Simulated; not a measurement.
Start of a relaxation of (Sn)7/(CdTe)1 zinc blende (110) superlattice on InSb (the substrate's cell is 0.3 % off cubic on its mesh, so the two in-plane strains differ):

```
CELL_PARAMETERS angstrom
      4.69647     0.00000     0.00000
      0.00000     6.62475     0.00000
      0.00000     0.00000    18.86415
ATOMIC_POSITIONS crystal
  Sn 0.00000 0.00000 0.00000
  Sn 0.50000 0.25000 0.00000
  Sn 0.50000 0.50000 0.12512
  Sn 0.00000 0.75000 0.12512
  Sn 0.00000 0.00000 0.25024
  Sn 0.50000 0.25000 0.25024
  Sn 0.50000 0.50000 0.37536
  Sn 0.00000 0.75000 0.37536
  Sn 0.00000 0.00000 0.50048
  Sn 0.50000 0.25000 0.50048
  Sn 0.50000 0.50000 0.62560
  Sn 0.00000 0.75000 0.62560
  Sn 0.00000 0.00000 0.75072
  Sn 0.50000 0.25000 0.75072
  Cd 0.50000 0.50000 0.87536
  Te 0.00000 0.75000 0.87536
```

All values below come from PBE (plane waves to 420 eV, PAW). No spin–orbit coupling. Its k-point mesh 7×5×2, Fermi–Dirac width 0.01 eV.

Held fixed: cell quantities a, b, angles; free forces relaxed under 0.02 eV/Å.

Question: What does it relax into, and how much energy is released?

Answer: The energy falls by 0.172 eV, and the end has space group Pmm2, which the start had and the run cannot lower.

```
CELL_PARAMETERS angstrom
      4.69647     0.00000     0.00000
      0.00000     6.62475     0.00000
      0.00000     0.00000    18.95780
ATOMIC_POSITIONS crystal
  Sn 0.00000 0.01614 0.00716
  Sn 0.50000 0.26502 0.99633
  Sn 0.50000 0.48624 0.12630
  Sn 0.00000 0.73768 0.12562
  Sn 0.00000 0.99131 0.24996
  Sn 0.50000 0.24260 0.25140
  Sn 0.50000 0.49168 0.37536
  Sn 0.00000 0.74315 0.37536
  Sn 0.00000 0.99131 0.50075
  Sn 0.50000 0.24260 0.49931
  Sn 0.50000 0.48624 0.62442
  Sn 0.00000 0.73768 0.62509
  Sn 0.00000 0.01614 0.74356
  Sn 0.50000 0.26502 0.75438
  Cd 0.50000 0.51048 0.87536
  Te 0.00000 0.77671 0.87536
```
